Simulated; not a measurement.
# Effect of pressure −1 GPa on HfS2

Start from HfS2 in the CdI2 type structure (space group P-3m1, No. 164; a = 3.606 Å, c = 5.768 Å; layered, stacked along the Cartesian z axis).

One thing is altered: hydrostatic tension (pressure −1 GPa).

Calculations: unnamed code, PBE-D3(BJ), PAW, cutoff 420 eV, no SOC. Settings: 11×11×6 k-points, 0.05 eV Fermi–Dirac smearing.

| quantity | base | changed | shift |
|---|---|---|---|
| volume per atom | 21.65 Å³ | 22.50 Å³ | +0.855 Å³ |
| density | 6.20 g/cm³ | 5.97 g/cm³ | -0.236 g/cm³ |
| lattice parameter a | 3.606 Å | 3.624 Å | +0.0188 Å |
| c/a ratio | 1.600 | 1.637 | +0.037 |
| shortest interatomic distance | 2.541 Å | 2.548 Å | +0.007 Å |
| enthalpy H = E + PV relative to the base's energy | – | -0.14 eV/atom | – |
| band gap | 0.85 eV | 1.03 eV | +0.18 eV |
| gap character | indirect, close to Γ on the Γ–K line → L | indirect, k = (0, 0.091, 0) in the run's primitive reciprocal basis → L | – |
| smallest direct gap | 1.81 eV | 1.89 eV | +0.08 eV |
| width of the top valence band | 2.10 eV | 1.93 eV | -0.17 eV |
| electron mass (principal values) | 0.25, 0.94, 2.9 mₑ (at L) | 0.25, 1.1, 2.9 mₑ (at L) | – |

Final structure:

```
CELL_PARAMETERS angstrom
      3.62448     0.00000     0.00000
     -1.81224     3.13889     0.00000
      0.00000     0.00000     5.93350
ATOMIC_POSITIONS crystal
  Hf 0.00000 0.00000 0.00000
  S  0.33333 0.66667 0.24487
  S  0.66667 0.33333 0.75513
```

Cost of the whole job for the changed cell (relaxation, final SCF and bands): around 60 core-seconds (rough).

Spin-orbit coupling, missing from the scalar runs, can matter with Hf. Load acts through the strain it causes; cell and atoms are relaxed under it. Masses are band curvatures over ±0.01 Å⁻¹ around the edge. No phonon test of stability was made.
